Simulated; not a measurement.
The reference is GaN in the wurtzite structure (space group P6_3mc, No. 186; a = 3.152 Å, c = 5.138 Å). Axes: x lies along a and z along c of the hexagonal cell.

Level of theory: LDA, no spin-orbit coupling.

Strains are applied to the cell and any free atomic positions relax.

One change was made to it. Results:

| quantity | base | after |
|---|---|---|
| energy relative to the base (free energy F) | 0 meV/atom | +2.3 meV/atom |
| electron mass | 0.18 mₑ along c, 0.20 mₑ across (at Γ) | 0.18 mₑ roughly along c, 0.20 mₑ across (at Γ) |
| shortest interatomic distance | 3.642 bohr | 3.634 bohr |
| band gap | 2.13 eV | 2.07 eV |

**Question.** What was done to the base?
(A) tensor shear ε_xz = +1.67 %
(B) tensor shear ε_xz = +0.33 %
(C) tensor shear ε_xz = +1.33 %
(D) tensor shear ε_xz = +0.67 %

**Answer.** C, tensor shear ε_xz = +1.33 %. For comparison, the energy relative to the base in the other runs: tensor shear ε_xz = +1.67 % gives +3.7 meV/atom; tensor shear ε_xz = +0.67 % gives +0.6 meV/atom; tensor shear ε_xz = +0.33 % gives +0.1 meV/atom.

Masses are band curvatures over ±0.01 Å⁻¹ around the edge. Stability against distortions was not tested.
